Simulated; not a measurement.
A self-consistent single point of MgSe (I4mm, 2 atoms in the cell) with the unnamed code.

Computed with LDA (PW92), default PAW files made with PBE (plane waves; the unnamed code).

The change in words: 1 x 1 x 1 supercell, one Mg atom moved by 0.02 angstrom along z. Reference geometry:
```
MgSe
1.0
    0.00000     2.74365     2.74365
    2.74365     0.00000     2.74365
    2.74365     2.74365     0.00000
Mg Se
1 1
Direct
  0.00000   0.00000   0.00000
  0.50000   0.50000   0.50000
```

Reference input (self-consistent single point, DFT, LDA (PW92), plane waves, default PAW files made with PBE): basis.ecutwfc = 420 eV; kpoints.mp_grid.grid = 8 8 8; hamiltonian.xc = lda; hamiltonian.pseudopotentials = {kind: paw} (the program's default PAW files); scf.occupations.method = fermi_dirac; scf.occupations.width = 0.02 eV. This run's input differs from it in these lines:

```diff
@@ -6,3 +6,3 @@
   atoms:
-    - { symbol: Mg, position: [0.000000, 0.000000, 0.000000] }
+    - { symbol: Mg, position: [0.003645, 0.003645, -0.003645] }
     - { symbol: Se, position: [0.500000, 0.500000, 0.500000] }
```

Output (repeated stretches shortened):

```
SCF iter   1: F=—  HF=-7287.428668 eV  |F-HF|=—  |Δ(HF+E_count)|=         —  Δρ=5.82e-3  dr2=5.23e-3  ethr=1.77e-3  ⟨swp⟩=6.0  Hψ=4878  notcnv=0
all-band conjugate gradients solve this SCF's bands
preconditioner: auto → none
SCF iter   2: F=—  HF=-7287.424726 eV  |F-HF|=—  |Δ(HF+E_count)|=   3.94e-3  Δρ=2.26e-3  dr2=1.12e-3  ethr=2.01e-5  ⟨swp⟩=2.0  Hψ=2474  notcnv=0
SCF iter   3: F=—  HF=-7287.424325 eV  |F-HF|=—  |Δ(HF+E_count)|=   4.01e-4  Δρ=5.83e-4  dr2=1.08e-4  ethr=4.32e-6  ⟨swp⟩=2.0  Hψ=2000  notcnv=0
SCF iter   4: F=—  HF=-7287.424280 eV  |F-HF|=—  |Δ(HF+E_count)|=   4.55e-5  Δρ=1.40e-4  dr2=4.42e-6  ethr=4.17e-7  ⟨swp⟩=2.0  Hψ=1711  notcnv=0
SCF iter   5: F=—  HF=-7287.424279 eV  |F-HF|=—  |Δ(HF+E_count)|=   1.34e-6  Δρ=2.37e-5  dr2=2.04e-7  ethr=1.70e-8  ⟨swp⟩=2.4  Hψ=1678  notcnv=0
SCF iter   6: F=-7287.424278 eV  HF=-7287.424278 eV  |F-HF|=2.20e-9  |Δ(HF+E_count)|=   2.85e-8  Δρ=3.84e-6  dr2=6.31e-9  ethr=3.85e-10  ⟨swp⟩=4.0  Hψ=3018  notcnv=0
SCF 1 converged in 6 iterations: F = -7287.424278 eV  dr2 = 6.31e-9
Free energy (F): -7287.424278 eV
Internal energy: -7287.424278 eV  (E = F + TS)
E sigma→0 (E₀):  -7287.424278 eV
Fermi energy:    8.068038 eV
--- Forces (eV/Å), atoms counted from 1 ---
  atom   1  Mg     0.00000000     0.00000000    -0.03745711
  atom   2  Se     0.00000000     0.00000000     0.03745639
--- Stress (GPa, compression-positive) ---
       -3.277173       0.000000       0.000000
        0.000000      -3.277173       0.000000
        0.000000       0.000000      -3.242415
  P = ⅓ Tr σ = -3.2656 GPa (-32.656 kbar)
  The stress holds the Pulay correction. Without it, at fixed plane waves, as pw.x and ABINIT print it: P = -3.2852 GPa
```

The run converged in 6 iterations. Against the reference run the free energy is nearly the same (within 1 meV/atom), the pressure moves little (-3.28 to -3.27 GPa), the largest force goes from 0.000 to 0.037 eV/Å and the gap on the mesh stays at 1.630 eV.

The starting cell has typed, rounded lattice constants, without a prior relaxation at this level. Its lattice was rescaled by up to half a per cent. For this run, on top of that: 1 x 1 x 1 supercell, one Mg atom moved by 0.02 angstrom along z. With a pressure of about -3 GPa the cell is away from its equilibrium volume at this level. The unnamed code's pressure includes its estimate of the finite-basis (Pulay) stress.

Keys are those of the unnamed code.
